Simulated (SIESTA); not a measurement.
A self-consistent single point of the (110) slab of CsCl (cut from a parent of space group no. 221; 8 atoms in the cell) with SIESTA

Level of theory: GGA PBE, numerical atomic orbitals DZP, PseudoDojo PBE standard norm-conserving potentials (rewritten from UPF to PSML) run with SIESTA.

Input as run:

```
# files in the folder: Cs.psml Cl.psml (PseudoDojo PBE standard)
SystemName  CsCl
SystemLabel siesta

NumberOfAtoms                8
NumberOfSpecies              2
%block ChemicalSpeciesLabel
  1 55 Cs
  2 17 Cl
%endblock ChemicalSpeciesLabel
LatticeConstant              1.0 Ang
%block LatticeVectors
     4.140600000    0.000000000    0.000000000
     0.000000000    5.855693000    0.000000000
     0.000000000    0.000000000   22.783481000
%endblock LatticeVectors
AtomicCoordinatesFormat      Bohr
%block AtomicCoordinatesAndAtomicSpecies
     0.000000000    2.766414010   13.228076641  1
     3.912299996    8.299242030   13.228076641  2
     0.000000000    8.299242030   18.760800208  1
     3.912299996    2.766414010   18.760800208  2
     0.000000000    2.766414010   24.293739048  1
     3.912299996    8.299242030   24.293739048  2
     0.000000000    8.299242030   29.826462615  1
     3.912299996    2.766414010   29.826462615  2
%endblock AtomicCoordinatesAndAtomicSpecies

XC.functional                GGA
XC.authors                   PBE
PAO.BasisSize                DZP
PAO.EnergyShift              0.005 Ry
MeshCutoff                   300 Ry
%block kgrid.MonkhorstPack
    6   0   0  0.0
    0   4   0  0.0
    0   0   1  0.0
%endblock kgrid.MonkhorstPack
OccupationFunction           FD
ElectronicTemperature        20.0 meV

MaxSCFIterations             150
SCF.Mixer.Method             Pulay
SCF.Mixer.Weight             0.1
SCF.Mixer.History            6
SCF.DM.Tolerance             1.0E-05
Diag.ParallelOverK           true
WriteForces                  true
```

The program printed (abridged):

```
reinit: Reading from file input.fdf

reinit: System Name: CsCl
reinit: System Label: siesta

coor:   Atomic-coordinates input format  =     Cartesian coordinates
coor:                                            (in Bohr units)

siesta: Atomic coordinates (Bohr) and species
siesta:      0.00000   2.76641  13.22808  1        1
siesta:      3.91230   8.29924  13.22808  2        2
siesta:      0.00000   8.29924  18.76080  1        3
siesta:      3.91230   2.76641  18.76080  2        4
siesta:      0.00000   2.76641  24.29374  1        5
siesta:      3.91230   8.29924  24.29374  2        6
siesta:      0.00000   8.29924  29.82646  1        7
siesta:      3.91230   2.76641  29.82646  2        8

siesta: System type = slab

initatomlists: Number of atoms, orbitals, and projectors:      8    88   144

siesta: ******************** Simulation parameters ****************************
redata: Spin configuration                          = none
redata: Time-Reversal Symmetry                      = T
redata: Number of Atomic Species                    =        2
redata: Mesh Cutoff                                 =   300.0000 Ry
redata: Net charge of the system                    =     0.0000 |e|
redata: Min. number of SCF Iter                     =        0
redata: Max. number of SCF Iter                     =      150
redata: SCF convergence failure will abort job
redata: SCF mix quantity                            = Hamiltonian
redata: Mix DM or H after convergence               =   F
redata: Recompute H after scf cycle                 =   F
redata: Mix DM in first SCF step                    =   T
redata: No kicks to SCF
redata: DM Mixing Weight for Kicks                  =     0.5000
redata: Require Harris convergence for SCF          =   F
redata: Harris energy tolerance for SCF             =     0.000100 eV
redata: Require DM convergence for SCF              =   T
   [... lines left out ...]
diag: Parallel distribution                         =     1 x     1
diag: Used triangular part                          = Lower
diag: Absolute tolerance                            =  0.100E-15
diag: Orthogonalization factor                      =  0.100E-05
diag: Memory factor                                 =  1.0000

superc: Internal auxiliary supercell:     7 x     5 x     1  =      35
superc: Number of atoms, orbitals, and projectors:    280   3080   5040

                        Single-point calculation

superc: Internal auxiliary supercell:     7 x     5 x     1  =      35
superc: Number of atoms, orbitals, and projectors:    280   3080   5040

outcell: Unit cell vectors (Ang):
        4.140600    0.000000    0.000000
        0.000000    5.855693    0.000000
        0.000000    0.000000   22.783481

outcell: Cell vector modules (Ang)   :    4.140600    5.855693   22.783481
outcell: Cell angles (23,13,12) (deg):     90.0000     90.0000     90.0000
outcell: Cell volume (Ang**3)        :    552.4102
new_DM -- step:     1
Initializing Density Matrix...

Attempting to read DM from file... Failed...
DM filled with atomic data:

InitMesh: MESH = 48 x 64 x 240 = 737280
InitMesh: Mesh cutoff (required, used) =   300.000   306.679 Ry

stepf: Fermi-Dirac step function
        iscf     Eharris(eV)        E_KS(eV)     FreeEng(eV)     dDmax    Ef(eV) dHmax(eV)
   scf:    1    -4335.263419    -4338.305615    -4338.305615  0.486706 -4.583996  5.230061
   scf:    2    -4339.583285    -4338.961293    -4338.961293  0.057285 -4.649293  4.259357
   scf:    3    -4340.656159    -4340.203343    -4340.203343  0.239192 -5.228265  0.359911
   scf:    4    -4340.240299    -4340.230478    -4340.230478  0.044048 -5.220650  0.315630
   scf:    5    -4340.249983    -4340.241203    -4340.241203  0.018942 -5.356808  0.164530
   scf:    6    -4340.243599    -4340.242564    -4340.242564  0.005846 -5.382117  0.057977
   scf:    7    -4340.241518    -4340.242121    -4340.242121  0.005016 -5.366425  0.091983
   scf:    8    -4340.242989    -4340.242688    -4340.242688  0.005112 -5.362608  0.007201
   scf:    9    -4340.242693    -4340.242692    -4340.242692  0.000781 -5.360375  0.003011
   scf:   10    -4340.242693    -4340.242692    -4340.242692  0.000286 -5.357809  0.000191
   scf:   11    -4340.242692    -4340.242692    -4340.242692  0.000028 -5.357778  0.000139
   scf:   12    -4340.242692    -4340.242692    -4340.242692  0.000009 -5.357771  0.000125
SCF Convergence by DM+H criterion
max |DM_out - DM_in|         :     0.0000089930
max |H_out - H_in|      (eV) :     0.0001252512
SCF cycle converged after 12 iterations

Using DM_out to compute the final energy and forces

siesta: E_KS(eV) =            -4340.2427

siesta: E_KS - E_eggbox =     -4340.2427

siesta: Atomic forces (eV/Ang):
     1    0.000000   -0.000000   -0.082490
     2    0.000000    0.000000   -0.075164
     3    0.000000    0.000000    0.006684
     4    0.000000   -0.000000   -0.034885
     5    0.000000    0.000000   -0.006684
     6   -0.000000   -0.000000    0.034885
     7    0.000000    0.000000    0.082490
     8   -0.000000   -0.000000    0.075164
   Tot   -0.000000    0.000000    0.000000
   Max    0.082490
   Res    0.033808    sqrt( Sum f_i^2 / 3N )
   Max    0.082490    constrained

Stress tensor Voigt[x,y,z,yz,xz,xy] (kbar):       -8.35        2.35       -4.28       -0.00        0.00        0.00
(Free)E + p*V (eV/cell)    -4339.0614
Target enthalpy (eV/cell)    -4340.2427

siesta: Program's energy decomposition (eV):
siesta: Ebs     =      -831.037677
siesta: Eions   =      6955.652884
siesta: Ena     =      2056.391976
siesta: Ekin    =      1177.663099
siesta: Enl     =       599.924182
siesta: Eso     =         0.000000
siesta: Edftu   =         0.000000
siesta: DEna    =        23.296406
siesta: DUscf   =         2.170683
siesta: DUext   =         0.000000
siesta: Ex      =     -1143.083710
siesta: Ec      =      -100.952445
siesta: Exc     =     -1244.036155
siesta: Eharris =     -4340.242692
siesta: Etot    =     -4340.242692
siesta: FreeEng =     -4340.242692

siesta: Atomic forces (eV/Ang):
siesta:      1    0.000000   -0.000000   -0.082490
siesta:      2    0.000000    0.000000   -0.075164
siesta:      3    0.000000    0.000000    0.006684
siesta:      4    0.000000   -0.000000   -0.034885
siesta:      5    0.000000    0.000000   -0.006684
siesta:      6   -0.000000   -0.000000    0.034885
siesta:      7    0.000000    0.000000    0.082490
siesta:      8   -0.000000   -0.000000    0.075164
siesta: ----------------------------------------
siesta:    Tot   -0.000000    0.000000    0.000000

siesta: Stress tensor (static) (eV/Ang**3):
siesta:    -0.005212    0.000000    0.000000
siesta:     0.000000    0.001467   -0.000000
siesta:     0.000000   -0.000000   -0.002670

siesta: Cell volume =        552.410159 Ang**3

siesta: Pressure (static):
siesta:                Solid            Molecule  Units
siesta:           0.00002329          0.00001365  Ry/Bohr**3
siesta:           0.00213847          0.00125306  eV/Ang**3
siesta:           3.42620221          2.00763145  kBar

siesta: Electric dipole (a.u.)  =   -0.000000   -0.000000   -0.000000
siesta: Electric dipole (Debye) =   -0.000000   -0.000000   -0.000000
```

The run converged in 12 iterations.

The starting cell has typed, rounded lattice constants, without a prior relaxation at this level. The slab is cut from that crystal, and its faces are unrelaxed. Its lattice was rescaled by up to half a per cent. Spin polarisation is off, though cut faces can carry moments; a gap of a slab can lie between surface states. Values carry the incompleteness of an atom-centred basis.

Cost on one core of a shared machine: roughly 2 min.
